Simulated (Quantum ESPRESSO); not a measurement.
Output of a Quantum ESPRESSO run (abridged):

```
     Message from routine setup:
     using ibrav=0 with symmetry is DISCOURAGED, use correct ibrav instead
     G-vector sticks info
     --------------------
     sticks:   dense  smooth     PW     G-vecs:    dense   smooth      PW
     Sum        2197    1467    433                55041    30001    4889

     bravais-lattice index     =            0
     lattice parameter (alat)  =      21.3155  a.u.
     unit-cell volume          =    1350.2810 (a.u.)^3
     number of atoms/cell      =            8
     number of atomic types    =            2
     number of electrons       =        40.00
     number of Kohn-Sham states=           28
     kinetic-energy cutoff     =      30.0000  Ry
     charge density cutoff     =     180.0000  Ry
     scf convergence threshold =      1.0E-10
     mixing beta               =       0.7000
     number of iterations used =            8  plain     mixing
     Exchange-correlation= PBE
                           (   1   4   3   4   0   0   0)

     crystal axes: (cart. coord. in units of alat)
               a(1) = (   1.000000   0.000000   0.000000 )
               a(2) = (   0.000000   0.336459   0.000000 )
               a(3) = (   0.000000   0.000000   0.414388 )

     reciprocal axes: (cart. coord. in units 2 pi/alat)
               b(1) = (  1.000000  0.000000  0.000000 )
               b(2) = (  0.000000  2.972133  0.000000 )
               b(3) = (  0.000000  0.000000  2.413199 )

     ./Ge.pbe-n-rrkjus_psl.1.0.0.UPF
     Pseudo is Ultrasoft + core correction, Zval =  4.0
     Using radial grid of 1207 points,  4 beta functions with:
     Q(r) pseudized with 0 coefficients

     ./Se.pbe-n-rrkjus_psl.1.0.0.UPF
     Pseudo is Ultrasoft + core correction, Zval =  6.0
     Using radial grid of 1211 points,  4 beta functions with:
     Q(r) pseudized with 0 coefficients

     atomic species   valence    mass     pseudopotential
     Ge                4.00    72.63000     Ge( 1.00)
     Se                6.00    78.97100     Se( 1.00)

      8 Sym. Ops., with inversion, found ( 6 have fractional translation)

   Cartesian axes

     site n.     atom                  positions (alat units)
         1        Ge     tau(   1) = (   0.1291000   0.0841147   0.0493121  )
         2        Ge     tau(   2) = (   0.8709000   0.2523441   0.3650755  )
         3        Ge     tau(   3) = (   0.3709000   0.2523441   0.2565059  )
         4        Ge     tau(   4) = (   0.6291000   0.0841147   0.1578817  )
         5        Se     tau(   5) = (   0.8492800   0.0841147   0.2136044  )
         6        Se     tau(   6) = (   0.1507200   0.2523441   0.2007832  )
         7        Se     tau(   7) = (   0.6507200   0.2523441   0.0064106  )
         8        Se     tau(   8) = (   0.3492800   0.0841147   0.4079771  )

     number of k points=    12
                       cart. coord. in units 2pi/alat
        k(    1) = (   0.0000000   0.0000000   0.0000000), wk =   0.0833333
        k(    2) = (   0.0000000   0.0000000   0.8043998), wk =   0.1666667
        k(    3) = (   0.0000000   0.7430331   0.0000000), wk =   0.1666667
   [... 9 lines left out ...]

     Dense  grid:    55041 G-vectors     FFT dimensions: (  96,  32,  40)

     Smooth grid:    30001 G-vectors     FFT dimensions: (  80,  30,  32)

     Initial potential from superposition of free atoms

     starting charge      39.9967, renormalised to      40.0000

     Self-consistent Calculation

     iteration #  1     ecut=    30.00 Ry     beta= 0.70
     Davidson diagonalization with overlap
     ethr =  1.00E-02,  avg # of iterations =  2.2

     Threshold (ethr) on eigenvalues was too large:
     Diagonalizing with lowered threshold

     Davidson diagonalization with overlap
     ethr =  3.26E-04,  avg # of iterations =  2.0

     total energy              =    -130.51045735 Ry
     estimated scf accuracy    <       0.12520499 Ry

     iteration #  2     ecut=    30.00 Ry     beta= 0.70
     Davidson diagonalization with overlap
     ethr =  3.13E-04,  avg # of iterations =  2.1

     total energy              =    -130.52993259 Ry
     estimated scf accuracy    <       0.07592329 Ry

     iteration #  3     ecut=    30.00 Ry     beta= 0.70
     Davidson diagonalization with overlap
     ethr =  1.90E-04,  avg # of iterations =  2.0

     total energy              =    -130.54707801 Ry
     estimated scf accuracy    <       0.00295711 Ry

   [... 5 blocks of this kind left out ...]

     iteration #  9     ecut=    30.00 Ry     beta= 0.70
     Davidson diagonalization with overlap
     ethr =  4.77E-12,  avg # of iterations =  3.5

     total energy              =    -130.54761923 Ry
     estimated scf accuracy    <          8.7E-10 Ry

     iteration # 10     ecut=    30.00 Ry     beta= 0.70
     Davidson diagonalization with overlap
     ethr =  2.18E-12,  avg # of iterations =  2.0

     End of self-consistent calculation

          k = 0.0000 0.0000 0.0000 (  3747 PWs)   bands (ev):

    -9.1689  -8.9328  -7.8636  -7.5061  -2.9865  -2.5783  -0.7298  -0.4005
     0.0798   1.3456   1.4077   1.7752   2.1463   2.4211   3.2838   3.3908
     3.8030   4.1876   4.3193   5.1715   6.0349   7.4674   7.6424   7.7445
     8.0224   8.0313   8.6696   9.1138

          k = 0.0000 0.0000 0.8044 (  3762 PWs)   bands (ev):

    -8.7748  -8.5562  -8.0644  -7.8138  -3.4254  -2.6780  -2.4481  -1.7146
     0.8363   2.2279   2.5987   2.8341   2.8420   3.0784   3.3173   3.4351
     3.5707   4.4993   4.6150   4.9904   6.3514   6.7643   6.8102   7.3519
     7.8762   7.8848   8.5881   8.6692

   [... 10 blocks of this kind left out ...]

     highest occupied, lowest unoccupied level (ev):     5.1715    6.0349

!    total energy              =    -130.54761923 Ry
     estimated scf accuracy    <          2.0E-11 Ry

     The total energy is the sum of the following terms:
     one-electron contribution =      11.70662544 Ry
     hartree contribution      =      11.43604355 Ry
     xc contribution           =     -51.81767902 Ry
     ewald contribution        =    -101.87260920 Ry

     convergence has been achieved in  10 iterations

     Forces acting on atoms (cartesian axes, Ry/au):

     atom    1 type  1   force =    -0.00863490    0.00000000   -0.00573592
     atom    2 type  1   force =     0.00863490    0.00000000    0.00573592
     atom    3 type  1   force =     0.00863490    0.00000000   -0.00573592
     atom    4 type  1   force =    -0.00863490    0.00000000    0.00573592
     atom    5 type  2   force =     0.00790395    0.00000000   -0.00603219
     atom    6 type  2   force =    -0.00790395    0.00000000    0.00603219
     atom    7 type  2   force =    -0.00790395    0.00000000   -0.00603219
     atom    8 type  2   force =     0.00790395    0.00000000    0.00603219

     Total force =     0.028728     Total SCF correction =     0.000002

          total   stress  (Ry/bohr**3)                   (kbar)     P=       13.86
   0.00008688   0.00000000   0.00000000           12.78        0.00        0.00
   0.00000000   0.00014835   0.00000000            0.00       21.82        0.00
   0.00000000   0.00000000   0.00004735            0.00        0.00        6.97

   JOB DONE.
```

Question: Reconstruct the input of this run.

Answer: Other spellings and defaults could give the same log, and not every line can be read from it. The input that was run (DFT, PBE, plane waves, PSlibrary ultrasoft (PBE) pseudopotentials):

```fortran
&control
 calculation = 'scf'
 outdir = './tmp/'
 pseudo_dir = './'
 tprnfor = .true.
 tstress = .true.
/
&system
 ibrav = 0
 nat = 8
 ntyp = 2
 ecutwfc = 30
 ecutrho = 180
 occupations = 'fixed'
 nbnd = 28
/
&electrons
 conv_thr = 1e-10
 mixing_beta = 0.7
/
ATOMIC_SPECIES
Ge    72.6300  Ge.pbe-n-rrkjus_psl.1.0.0.UPF
Se    78.9710  Se.pbe-n-rrkjus_psl.1.0.0.UPF
CELL_PARAMETERS angstrom
  11.2796680000     0.0000000000     0.0000000000
   0.0000000000     3.7951430000     0.0000000000
   0.0000000000     0.0000000000     4.6741550000
ATOMIC_POSITIONS bohr
Ge    2.7518288936    1.7929452185    1.0511118649
Ge   18.5636544031    5.3788356553    7.7817609492
Ge    7.9059127548    5.3788356553    5.4675482719
Ge   13.4095705420    1.7929452185    3.3653245422
Se   18.1028136542    1.7929452185    4.5530809495
Se    3.2126696425    5.3788356553    4.2797918646
Se   13.8704112908    5.3788356553    0.1366445424
Se    7.4450720059    1.7929452185    8.6962282716
K_POINTS automatic
2 4 3  0 0 0
```

The starting cell comes from a database of computed structures (which also holds hypothetical and non-ambient phases and stackings), without a prior relaxation at this level. Its lattice was rescaled by a random factor within 2.5 % of one.
